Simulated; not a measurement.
Base system: NbN in the rock salt structure (space group Fm-3m, No. 225; a = 4.422 Å; relaxed with 0.1 eV smearing). Axes: x, y, z lie along the cube axes.

The values are results of PBE, no spin-orbit coupling, earlier PAW set, not measurements.

A first run, uniaxial strain ε_yy = −1.57 %, gives secant values C11 ≈ 710 GPa and C12 ≈ 140 GPa from its stress. A second run applies isotropic strain −1.63 %.

### Question
What does linear elasticity predict for the bulk modulus −ΔP/(ΔV/V₀) in the second run, and what does the run give?

### Answer
Linear elasticity: (C11 + 2 C12)/3 = 330 GPa. The run gives 350 GPa; any difference comes from nonlinear terms at these strains and numerical noise.

Whether these cells are dynamically stable was not tested. All final runs are without spin polarisation.
